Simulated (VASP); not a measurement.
**SnO2: band gap against strain**

SnO2 (rutile, P4_2/mnm, 12.615 Å³/atom and stress up to 0.16 GPa in the relaxed cell, c along z) under a strain ε along a (axis x), the other axes held. PBE in VASP (plane waves, PAW), 600 eV, 8×8×10 Γ-centred mesh, Gaussian smearing 0.05 eV; ions are relaxed, or left where forces stay under 0.02 eV/Å, within the symmetry of each cell. Against the start cell, which lies near the measured one, the relaxed cell differs by 5.6 % in volume and 1.6 % in c; the values below rest on it. Gaps are the smallest on the run's k-mesh, which can miss an edge that lies off it, without spin-orbit coupling; in all rows the valence edge lies at Γ and the conduction edge at Γ.

Here s stands for strain and Eg for gap.

```
strain (%)  gap (eV)
----------  --------
-3.00              ?
-2.50          0.881
-2.00          0.833
-1.50          0.772
0.00           0.638
```

Taking a straight line for Eg over the 4 complete rows: Means: s -1.5000, Eg 0.7810. About the means, the sum of products is -0.34050 and the sum of squares of s is 3.5000; the slope is their ratio. Least squares gives Eg = 0.6351 - 0.09729·s. Residuals (row less fit): 0.0027, 0.0033, -0.0090, 0.0029; standard error 0.0074 (degrees of freedom: 2). Over these rows the gap moves by -9.7 ± 0.4 eV per unit strain.

**Question.** Estimate the missing Eg (s = -3.00); what did the run itself give?

**Answer.** Eg = 0.6351 - 0.09729 × (-3.0) = 0.9270 eV. The calculation gives 0.939 eV, 0.0120 eV above the prediction (4.0 % of the range of Eg in the table). The row lies outside the fitted rows, so this is an extrapolation. From the scatter of the fitted rows alone, a prediction at this place has a standard error of 0.0101 eV, so the miss is 1.2 times that.

Spin-orbit coupling is left out, which can shift this property for SnO2. Rows are the converged runs of the series near zero and its far end, less any whose ions stayed unrelaxed beside relaxed ones; series whose fitted rows scatter by over a few per cent of the range, as at a crossing or softening among them, aren't shown in this form. Most that stay on the fit to the last digits aren't either.
